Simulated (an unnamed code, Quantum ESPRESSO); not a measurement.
A Quantum ESPRESSO input for a self-consistent single point of CsSiI3 (R3m, 5 atoms in the cell) (DFT, PBEsol, plane waves, SSSP 1.1.2 efficiency (PBE) pseudopotentials):

```fortran
&CONTROL
 calculation = 'scf'
 prefix = 'cssii3'
 outdir = './tmp'
 pseudo_dir = './'
 tprnfor = .true.
 tstress = .true.
/
&SYSTEM
 ibrav = 0
 celldm(1) = 11.5908072039
 nat = 5
 ntyp = 3
 ecutwfc = 50
 ecutrho = 400
 occupations = 'smearing'
 smearing = 'fermi-dirac'
 degauss = 0.0036749
 input_dft = 'pbesol'
/
&ELECTRONS
 conv_thr = 1.0d-9
 mixing_beta = 0.7
/
ATOMIC_SPECIES
Cs   132.9055  Cs_pbe_v1.uspp.F.UPF
Si    28.0850  Si.pbe-n-rrkjus_psl.1.0.0.UPF
I    126.9045  I.pbe-n-kjpaw_psl.0.2.UPF
ATOMIC_POSITIONS {crystal}
Cs    0.0010100000    0.0010100000    0.0010100000
Si    0.4626600000    0.4626600000    0.4626600000
I     0.5018750000    0.5018750000    0.0293900000
I     0.0293900000    0.5018750000    0.5018750000
I     0.5018750000    0.0293900000    0.5018750000
K_POINTS {automatic}
4 4 4  0 0 0
CELL_PARAMETERS {alat}
   0.6916511123     0.3993249559     0.6017959109
  -0.6916511123     0.3993249559     0.6017959109
   0.0000000000    -0.7986499118     0.6017959109
```

### Question
Write the same calculation as an input for the unnamed code.

### Answer
This is the input that was run; spellings and numerical settings could be chosen otherwise.

Unnamed-code input:
```yaml
crystal:
  lattice:
    - [4.242305, 2.449296, 3.691170]
    - [-4.242305, 2.449296, 3.691170]
    - [0.000000, -4.898592, 3.691170]
  atoms:
    - { symbol: Cs, position: [0.001010, 0.001010, 0.001010] }
    - { symbol: Si, position: [0.462660, 0.462660, 0.462660] }
    - { symbol: I, position: [0.501875, 0.501875, 0.029390] }
    - { symbol: I, position: [0.029390, 0.501875, 0.501875] }
    - { symbol: I, position: [0.501875, 0.029390, 0.501875] }
basis:
  ecutwfc: 420.0
kpoints:
  mp_grid:
    grid: [4, 4, 4]
hamiltonian:
  xc: pbesol
  pseudopotentials:
    paw: { folder: ./paw }
    kind: paw
scf:
  occupations:
    method: fermi_dirac
    width: 0.05
output:
  forces: true
  eigenvalues: true
  stress: true
```

Basis, cutoffs, solver keys and any potentials are the target program's own. This input uses DFT, PBEsol, plane waves, PAW files made with PBE.

The starting cell comes from a database of computed structures (which also holds hypothetical and non-ambient phases and stackings), without a prior relaxation at this level.
